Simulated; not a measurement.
**How far a parabola holds: energy against volume of antifluorite Li₂Te**

System: antifluorite Li₂Te. Method: LDA (PAW). Run with plane-wave cutoff 520 eV, 10×10×10 k mesh, Fermi–Dirac smearing 0.01 eV, scalar-relativistic PAW data made under PBE. The cell has no free parameter but its volume, all volumes share cutoff and mesh, and the runs aren't spin-polarised. Energies are free energies at the run's smearing, counted from the lowest row; static lattice.

| V (Å³/atom) | E (meV/atom) |
|---|---|
| 20.441 | 3.28 |
| 20.866 | 0.77 |
| 21.292 | 0.00 |
| 21.718 | 0.81 |
| 22.144 | 3.05 |
| 22.570 | ? |

Taking a parabola for E over the 5 complete rows: With u = V - 21.3, the rows have u = -0.8590, -0.4340, -0.0080, 0.4180, 0.8440. Least squares gives E = -0.002 - 0.0322·u + 4.3669·u². Residuals (row less fit): 0.032, -0.065, 0.001, 0.062, -0.032; standard error 0.071 (degrees of freedom: 2). The fitted curve has its minimum at V = 21.3, where E = 0.00. Its curvature is d²E/dV² = 2 × 4.3669 meV/Å⁶, so B = V0·d²E/dV² × 0.1602 = 29.8 GPa.

Predict the withheld E at V = 22.570 from the fit, and compare with the calculation.

u = 1.2700, so E = -0.002 - 0.0322 × 1.2700 + 4.3669 × 1.2700² = 7.000 meV/atom. The calculation gives 6.58 meV/atom, 0.420 meV/atom below the prediction (6.4 % of the range of E in the table). The row lies outside the fitted rows, so this is an extrapolation. From the scatter of the fitted rows alone, a prediction at this place has a standard error of 0.168 meV/atom, so the miss is 2.5 times that.

The residuals are curvature that a parabola lacks, not noise. A solid that stiffens under compression and softens on expansion lies above the parabola at the compressed end and under it at the expanded end, as this row does. A third-order Birch-Murnaghan fit to the whole scan has B0 = 29.7 GPa. Only scans are tabulated whose curvature falls smoothly with volume, and where the parabola meets the shown rows within 5 % of their range and misses the end by 0.1 meV or more.

Spin–orbit coupling is not included.
